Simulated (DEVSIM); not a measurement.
## In0.49Ga0.51P p-i-n diode

Structure: In0.49Ga0.51P p-i-n diode, at 300 K.

```
layer (left to right)       material  thickness (μm)  Nd (cm⁻³)  Na (cm⁻³)  τn (s)  τp (s)
---------------------  -------------  --------------  ---------  ---------  ------  ------
1                      In0.49Ga0.51P           0.130          -     2.3e17  5.1e-9  5.1e-9
2                      In0.49Ga0.51P            2.30     5.6e12          -  5.1e-9  5.1e-9
3                      In0.49Ga0.51P           0.550     1.6e17          -  5.1e-9  5.1e-9
```

Left contact: ohmic. Right contact: ohmic. Voltage is applied to the left contact. Recombination: SRH at mid-gap, radiative, Auger. Mobility is μmin + (μ − μmin)/(1 + (N/Nref)^α).

Constants are typed, rounded textbook-type inputs, not results; the design itself was drawn at random and stands for no fabricated device. Values at 300 K.

| parameter | In0.49Ga0.51P |
|---|---|
| gap (eV) | 1.89 |
| affinity (eV) | 4 |
| permittivity | 11.8 |
| Nc (cm⁻³) | 9e17 |
| Nv (cm⁻³) | 1.3e19 |
| μn (cm²/Vs) | 1500 |
| μp (cm²/Vs) | 80 |
| μn,min | 400 |
| μp,min | 15 |
| Nref,n | 2e16 |
| Nref,p | 1.5e17 |
| αn | 0.7 |
| αp | 0.8 |
| B (cm³/s) | 1e-10 |
| Cn (cm⁶/s) | 3e-30 |
| Cp (cm⁶/s) | 3e-30 |

Simulated with DEVSIM: 1D drift-diffusion, Boltzmann statistics, complete ionisation; no tunnelling, impact ionisation, image-force lowering or self-heating.

The potential step across the device at zero bias is 1.741 V, the dark forward voltage at 1 A/cm² comes out as 1.418 V and the dark forward voltage at 100 A/cm² is 1.597 V.

Dark forward current:

```json
[
 {"V (V)": "0.05", "J (A/cm²)": "1.6e-13"},
 {"V (V)": "0.10", "J (A/cm²)": "5.6e-13"},
 {"V (V)": "0.20", "J (A/cm²)": "4.5e-12"},
 {"V (V)": "0.25", "J (A/cm²)": "1.2e-11"},
 {"V (V)": "0.30", "J (A/cm²)": "3.4e-11"},
 {"V (V)": "0.35", "J (A/cm²)": "9.4e-11"},
 {"V (V)": "0.45", "J (A/cm²)": "7.1e-10"},
 {"V (V)": "0.50", "J (A/cm²)": "2.0e-9"},
 {"V (V)": "0.55", "J (A/cm²)": "5.5e-9"},
 {"V (V)": "0.60", "J (A/cm²)": "1.5e-8"},
 {"V (V)": "0.70", "J (A/cm²)": "1.2e-7"},
 {"V (V)": "0.75", "J (A/cm²)": "3.3e-7"},
 {"V (V)": "0.80", "J (A/cm²)": "9.4e-7"},
 {"V (V)": "0.85", "J (A/cm²)": "2.7e-6"},
 {"V (V)": "0.95", "J (A/cm²)": "2.2e-5"},
 {"V (V)": "1.00", "J (A/cm²)": "6.5e-5"},
 {"V (V)": "1.05", "J (A/cm²)": "0.00019"},
 {"V (V)": "1.10", "J (A/cm²)": "0.00059"},
 {"V (V)": "1.20", "J (A/cm²)": "0.0060"},
 {"V (V)": "1.25", "J (A/cm²)": "0.020"},
 {"V (V)": "1.30", "J (A/cm²)": "0.068"},
 {"V (V)": "1.35", "J (A/cm²)": "0.22"},
 {"V (V)": "1.45", "J (A/cm²)": "2.0"},
 {"V (V)": "1.50", "J (A/cm²)": "6.8"},
 {"V (V)": "1.55", "J (A/cm²)": "26"},
 {"V (V)": "1.60", "J (A/cm²)": "110"},
 {"V (V)": "1.70", "J (A/cm²)": "1300"},
 {"V (V)": "1.75", "J (A/cm²)": "3200"}
]
```

Dark reverse current:

```
V (V)   J (A/cm²)
------  ---------
-0.20    -2.1e-13
-0.50    -4.1e-13
-1.00    -6.5e-13
-1.50    -8.0e-13
-2.00    -9.2e-13
-3.00    -1.1e-12
-4.00    -1.2e-12
-5.00    -1.2e-12
-6.50    -1.3e-12
-8.00    -1.4e-12
-10.00   -1.4e-12
```
